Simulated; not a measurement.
The reference is a 16-atom supercell of TaN in the rock salt structure (space group Fm-3m, No. 225; a = 4.4170 Å) at its relaxed geometry.

Calculations: PBE, scalar-relativistic without spin-orbit coupling.

One thing is altered: a neutral H interstitial (started 1.73 Å from the nearest host atom), atoms relaxed at fixed cell, starting from a slightly rattled geometry.

### Question
What does the calculation give for the final site of the added atom after the change?

### Answer
The final site of the added atom amounts to 4 Ta at 1.82 Å (tetrahedral).

The cell is small, so the values are those of an ordered compound at a high defect concentration; dilute-limit values will differ. All final runs are without spin polarisation. The defect cell is not spin-polarised. This is not the structure that TaN has at room temperature and ambient pressure.
